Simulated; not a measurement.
Take FeS2 (space group Pnnm, No. 58; a = 4.4388 Å, b = 5.4094 Å, c = 3.3897 Å; non-magnetic) as the base.

Calculations: Kohn–Sham DFT with the PBE functional, run with PAW and 420 eV plane waves, without spin-orbit coupling.

Base values:

| Item | Value |
|---|---|
| Shortest interatomic distance | 222.6 pm |
| Largest site moment | 0.00 μB |
| Density | 4.90 g/cm³ |

Perturbation: every S is replaced by Os; the structure is relaxed again.

### Question
What does the calculation give for the shortest interatomic distance, largest site moment and density after the change?

### Answer
The shortest interatomic distance goes up by 42.3 pm to 264.9 pm; the largest site moment goes from zero to 2.03 μB; the density goes up by 13.11 g/cm³ to 18.01 g/cm³.

The magnetic state is the one reached from the starting moments; the real material's order can differ, and small cells can't hold many antiferromagnetic ones. Whether these cells are dynamically stable was not tested. As relaxed here, FeOs2 is a hypothetical phase, not in the database extracts checked. Starting moments died away, wholly or in part, for S → Os and the base; another magnetic solution may exist. Spin-polarised in the final run: FeOs2; the other runs are not. FeOs2 (to Immm) changed shape or symmetry markedly on relaxing and may have left the parent's structure type.
